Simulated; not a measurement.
Starting geometry of a relaxation of a model of amorphous Si$_{24}$O$_{50}$Ge, as a machine-learned potential (CHGNet) left it. It is a model cell: composition and starting density were chosen by hand, and all elements were melted together.

```yaml
crystal:
  lattice:
    - [10.41850, 0.00000, 0.00000]
    - [0.00000, 10.41850, 0.00000]
    - [0.00000, 0.00000, 10.41850]
  atoms:
    - { symbol: Si, position: [0.88356, 0.02055, 0.82411] }
    - { symbol: Si, position: [0.10732, 0.12463, 0.69653] }
    - { symbol: Si, position: [0.88636, 0.75300, 0.92512] }
    - { symbol: Si, position: [0.62762, 0.19065, 0.49352] }
    - { symbol: Si, position: [0.24991, 0.26725, 0.19747] }
    - { symbol: Si, position: [0.89339, 0.65295, 0.20447] }
    - { symbol: Si, position: [0.42570, 0.93109, 0.99574] }
    - { symbol: Si, position: [0.82463, 0.27432, 0.94147] }
    - { symbol: Si, position: [0.59221, 0.39479, 0.89365] }
    - { symbol: Si, position: [0.49187, 0.35165, 0.31778] }
    - { symbol: Si, position: [0.13175, 0.51600, 0.31823] }
    - { symbol: Si, position: [0.70372, 0.43572, 0.14329] }
    - { symbol: Si, position: [0.15466, 0.00769, 0.26406] }
    - { symbol: Si, position: [0.15696, 0.41408, 0.60415] }
    - { symbol: Si, position: [0.50021, 0.82297, 0.25620] }
    - { symbol: Si, position: [0.94640, 0.49836, 0.76811] }
    - { symbol: Si, position: [0.21440, 0.10014, 0.98951] }
    - { symbol: Si, position: [0.94785, 0.86622, 0.40560] }
    - { symbol: Si, position: [0.69238, 0.98828, 0.41501] }
    - { symbol: Si, position: [0.20235, 0.90013, 0.52595] }
    - { symbol: Si, position: [0.39132, 0.63120, 0.31305] }
    - { symbol: Si, position: [0.42574, 0.48927, 0.69429] }
    - { symbol: Si, position: [0.64572, 0.87501, 0.83273] }
    - { symbol: Si, position: [0.38839, 0.78152, 0.74860] }
    - { symbol: O, position: [0.55104, 0.50698, 0.59651] }
    - { symbol: O, position: [0.95116, 0.88850, 0.87758] }
    - { symbol: O, position: [0.11574, 0.26732, 0.63605] }
    - { symbol: O, position: [0.36665, 0.07249, 0.96956] }
    - { symbol: O, position: [0.49782, 0.26279, 0.44590] }
    - { symbol: O, position: [0.09419, 0.49904, 0.71852] }
    - { symbol: O, position: [0.58620, 0.45075, 0.03864] }
    - { symbol: O, position: [0.63882, 0.37324, 0.26998] }
    - { symbol: O, position: [0.81612, 0.34133, 0.08444] }
    - { symbol: O, position: [0.34941, 0.83297, 0.89491] }
    - { symbol: O, position: [0.88197, 0.12890, 0.93997] }
    - { symbol: O, position: [0.15238, 0.10498, 0.84664] }
    - { symbol: O, position: [0.48279, 0.67646, 0.18833] }
    - { symbol: O, position: [0.18822, 0.03844, 0.59647] }
    - { symbol: O, position: [0.29657, 0.82288, 0.62658] }
    - { symbol: O, position: [0.85931, 0.50254, 0.63235] }
    - { symbol: O, position: [0.00346, 0.54962, 0.23913] }
    - { symbol: O, position: [0.53824, 0.82778, 0.72865] }
    - { symbol: O, position: [0.40627, 0.27779, 0.20910] }
    - { symbol: O, position: [0.43563, 0.76320, 0.39166] }
    - { symbol: O, position: [0.19250, 0.15706, 0.29274] }
    - { symbol: O, position: [0.23435, 0.63517, 0.30673] }
    - { symbol: O, position: [0.62913, 0.89977, 0.30079] }
    - { symbol: O, position: [0.43008, 0.48885, 0.35780] }
    - { symbol: O, position: [0.00686, 0.96930, 0.30131] }
    - { symbol: O, position: [0.45726, 0.39049, 0.81505] }
    - { symbol: O, position: [0.41993, 0.91006, 0.15231] }
    - { symbol: O, position: [0.16337, 0.99697, 0.10328] }
    - { symbol: O, position: [0.19114, 0.40134, 0.23668] }
    - { symbol: O, position: [0.76052, 0.57510, 0.18158] }
    - { symbol: O, position: [0.92022, 0.73864, 0.07702] }
    - { symbol: O, position: [0.73347, 0.75870, 0.89076] }
    - { symbol: O, position: [0.73968, 0.98480, 0.77448] }
    - { symbol: O, position: [0.95778, 0.07851, 0.69956] }
    - { symbol: O, position: [0.59394, 0.03834, 0.53187] }
    - { symbol: O, position: [0.31161, 0.42650, 0.61086] }
    - { symbol: O, position: [0.57617, 0.93524, 0.95901] }
    - { symbol: O, position: [0.24219, 0.92829, 0.37292] }
    - { symbol: O, position: [0.94081, 0.62731, 0.85312] }
    - { symbol: O, position: [0.38483, 0.62609, 0.75519] }
    - { symbol: O, position: [0.91460, 0.36686, 0.85021] }
    - { symbol: O, position: [0.10746, 0.46859, 0.46541] }
    - { symbol: O, position: [0.20323, 0.24336, 0.05030] }
    - { symbol: O, position: [0.68511, 0.48975, 0.80936] }
    - { symbol: O, position: [0.82044, 0.92364, 0.47450] }
    - { symbol: O, position: [0.67336, 0.25990, 0.89415] }
    - { symbol: O, position: [0.05973, 0.83031, 0.51157] }
    - { symbol: O, position: [0.88934, 0.74408, 0.32971] }
    - { symbol: O, position: [0.70236, 0.28006, 0.59928] }
    - { symbol: O, position: [0.72141, 0.14021, 0.37193] }
    - { symbol: Ge, position: [0.70099, 0.44459, 0.64531] }
```

Method: PBE, scalar-relativistic without spin-orbit coupling (plane waves to 420 eV, PAW). Sampling: the zone centre alone; Fermi-Dirac width 0.02 eV; no spin polarisation. The cell may change its volume, not its shape.

Cut-offs for bonds: Si-Si 2.60 Å, Si-O 1.90 Å, Si-Ge 2.70 Å, O-O 1.58 Å, O-Ge 2.23 Å, Ge-Ge 2.81 Å. Two cations that share two anions don't count as bonded, nor two that share one unless they lie closer than Si-Si 2.38 Å, Si-Ge 2.47 Å, Ge-Ge 2.57 Å.

Q: What does the relaxation do?

A: The energy falls by 3 meV/atom in 11 steps, and the largest force component goes from 0.32 to 0.019 eV/Å. The calculation finished and met its thresholds. The volume changes by +2.6 %, to 1160.6 Å³ (the energy change holds a step of up to some meV/atom where a fresh plane-wave basis is taken at the new cell). Stress components of up to 2.3 GPa stay. Mean coordination at one set of cut-offs (metal atoms count anions alone where O, N, F or Cl are present): Si 4.00 to 4.00, O 2.00 to 2.00, Ge 4.00 to 4.00.

Q: Which 6 atoms move most, and how (Å, apart from the cell's own change and a common shift)?

A: 
```
atom     dx     dy     dz
----  -----  -----  -----
O66    0.07  -0.22  -0.07
O53    0.10   0.13  -0.16
O62    0.00   0.17   0.04
O45   -0.08   0.15  -0.01
O30   -0.10  -0.02  -0.13
O46    0.03  -0.02   0.15
```
